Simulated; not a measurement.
MnGaGe (space group P4/nmm, No. 129; ferromagnetic; a cell from a computed database, its experimental status unchecked)

```cif
data_Ga2Ge2Mn2
_chemical_formula_sum 'Mn2 Ga2 Ge2'
_space_group_name_H-M_alt 'P4/nmm :1'
_space_group_IT_number 129
_space_group_name_Hall 'P 4ab 2ab -1ab'
_cell_length_a 3.88011
_cell_length_b 3.88011
_cell_length_c 5.74593
_cell_angle_alpha 90.000
_cell_angle_beta 90.000
_cell_angle_gamma 90.000
loop_
_space_group_symop_operation_xyz
  'x, y, z'
  '-y+1/2, x+1/2, z'
  '-x, -y, z'
  'y+1/2, -x+1/2, z'
  'x+1/2, -y+1/2, -z'
  '-y, -x, -z'
  '-x+1/2, y+1/2, -z'
  'y, x, -z'
  '-x+1/2, -y+1/2, -z'
  'y, -x, -z'
  'x+1/2, y+1/2, -z'
  '-y, x, -z'
  '-x, y, z'
  'y+1/2, x+1/2, z'
  'x, -y, z'
  '-y+1/2, -x+1/2, z'
loop_
_atom_site_label
_atom_site_type_symbol
_atom_site_symmetry_multiplicity
_atom_site_Wyckoff_symbol
_atom_site_fract_x
_atom_site_fract_y
_atom_site_fract_z
_atom_site_occupancy
Mn1 Mn 2 a 0.00000 0.00000 0.00000 1
Ga1 Ga 2 c 0.50000 0.00000 0.29280 1
Ge1 Ge 2 c 0.00000 0.50000 0.27579 1
```

The values are results of an electronic-structure code, PBEsol, PAW, cutoff 420 eV, scalar-relativistic without spin-orbit coupling, not measurements. Γ-centred 12×12×8 mesh, Fermi–Dirac width 0.05 eV.

| Item | Value |
|---|---|
| Volume per atom | 14.42 Å³ |
| Density | 7.57 g/cm³ |
| Band gap | zero |
| Magnetic state | ferromagnetic |
| Total energy | -3955.299 eV/atom (σ→0; compares only within this code and set-up) |

The magnetic state is the one reached from the starting moments; the real material's order can differ, and small cells can't hold many antiferromagnetic ones. Whether these cells are dynamically stable was not tested.
